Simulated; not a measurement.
ZrB2: point defects

Consider a 12-atom supercell of ZrB2 (space group P6/mmm, No. 191; a = 3.171 Å, c = 3.541 Å) at its relaxed geometry.

One neutral defect a cell, atoms relaxed at fixed cell.

Method: DFT with PBE, PAW potentials and a 420 eV plane-wave cutoff, no SOC.

```json
[
 {"variant": "perfect supercell", "pressure": "0.0 GPa", "largest displacement of a host atom from its site in the perfect cell": "–"},
 {"variant": "Hg on a B site, symmetric start (arrangement A)", "pressure": "39.9 GPa", "largest displacement of a host atom from its site in the perfect cell": "0.22 Å"},
 {"variant": "Sr on a Zr site", "pressure": "___", "largest displacement of a host atom from its site in the perfect cell": "___"},
 {"variant": "Al on a Zr site (arrangement A)", "pressure": "-8.3 GPa", "largest displacement of a host atom from its site in the perfect cell": "0.02 Å"},
 {"variant": "Hg on a B site (arrangement B)", "pressure": "39.9 GPa", "largest displacement of a host atom from its site in the perfect cell": "0.22 Å"},
 {"variant": "Al on a Zr site (arrangement B)", "pressure": "-8.3 GPa", "largest displacement of a host atom from its site in the perfect cell": "0.02 Å"}
]
```

Problem. Some entries are withheld; estimate them.

Solution. 
- Sr on a Zr site, pressure: 18.1 GPa
- Sr on a Zr site, largest displacement of a host atom from its site in the perfect cell: 0.07 Å

The cell is small, so the values are those of an ordered compound at a high defect concentration; dilute-limit values will differ. Defects with a symmetric start kept the site's symmetry and may sit on a saddle; the others started slightly shaken. The final runs are not spin-polarised.
